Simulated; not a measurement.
We look at the energy of one form of HfO2 over another. The value is E(A) − E(B), in meV per atom.

A: HfO2 (Pnma), 12 atoms in the cell; this is a cell whose start was taken from, or built on, an entry of a structure database, and that this text hasn't matched to a measured one, k-point mesh 10×6×6 on the run's own vectors.
```
CELL_PARAMETERS angstrom
      0.00000    -3.34887     0.00000
     -5.57621     0.00000     0.00000
      0.00000     0.00000    -6.53325
ATOMIC_POSITIONS crystal
  Hf 0.75000 0.24909 0.89256
  Hf 0.25000 0.75091 0.10744
  Hf 0.25000 0.25091 0.39256
  Hf 0.75000 0.74909 0.60744
  O  0.25000 0.02045 0.65828
  O  0.75000 0.97955 0.34172
  O  0.75000 0.47955 0.15828
  O  0.25000 0.52045 0.84172
  O  0.25000 0.13934 0.07698
  O  0.75000 0.86066 0.92302
  O  0.75000 0.36066 0.57698
  O  0.25000 0.63934 0.42302
```

B: HfO2 (P2₁/c), 12 atoms in the cell, k-point mesh 8×8×8 on the run's own vectors.
```xyz
12
Lattice="5.1608 0.0000 -0.0047 0.0000 5.2123 0.0000 -0.8924 0.0000 5.2767" Properties=species:S:1:pos:R:3 pbc="T T T"
Hf     0.7909     2.3827     3.7368
Hf     3.4775     2.8295     1.5351
Hf     3.0313     4.9889     4.1735
Hf     1.2371     0.2234     1.0985
O      1.4463     3.8716     5.1518
O      2.8221     1.3407     0.1202
O      2.3759     1.2655     2.7585
O      1.8925     3.9468     2.5135
O      0.0357     1.7133     1.8381
O      4.2327     3.4990     3.4339
O      4.6789     4.3194     0.7955
O     -0.4105     0.8928     4.4765
```

All numbers come from an electronic-structure code, plane waves with PAW, the program's default PAW set, cutoff 420 eV. The structures are at rest with PBE; other levels are single points on them. HSE06 runs on coarser k-point meshes, mended by the PBE difference between the two meshes. Neutral cells; Fermi-Dirac smearing of at most 0.05 eV in the solids, energies taken to zero width. The lattices are those relaxed with PBE, so at other levels the solids can be strained, which adds to the spread. A dispersion term (D3(BJ), or D4 for r2SCAN) was computed beside these levels and is taken off wherever the name lacks it. No zero-point or thermal terms. The structures are the rest points that the relaxations reached, not proven lowest. Spin-orbit coupling is left out. No phonons were computed, so the higher form may be unstable once its symmetry is let go.

Estimate the value that PBE returns for this input.

137 meV/atom for A less B, so HfO2 (P2₁/c) (B) lies lower.

List the value at the remaining levels and say how far they part.


```csv
Functional,value (meV/atom),less PBE
HSE06,133,-4
```

The levels shown span 4 meV/atom, from HSE06 (133) to PBE (137).
